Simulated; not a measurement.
# SnTe, element substitutions

The reference is SnTe in the rock salt structure (space group Fm-3m, No. 225; a = 6.409 Å).

Each row replaces one element on all its sites; cell and atoms are relaxed.

Computed with PBE, scalar-relativistic without spin-orbit coupling.

For the base:

- Volume per atom: 32.91 Å³

Task: The aim is a volume per atom between 27.77 Å³ and 29.46 Å³. Which of these changes reaches it?
(A) Sn → H
(B) Te → Ir
(C) Sn → Cd

Result: C, Sn → Cd. It gives 28.73 Å³; Sn → H gives 15.33 Å³; Te → Ir gives 19.98 Å³. Changes not listed may reach it too

Stability against distortions was not tested. As relaxed here, TeH and SnIr are hypothetical phases, not in the database extracts checked. The final runs are not spin-polarised. An odd electron count without spin: TeH and SnIr. This is not the structure that CdTe has at room temperature and ambient pressure.
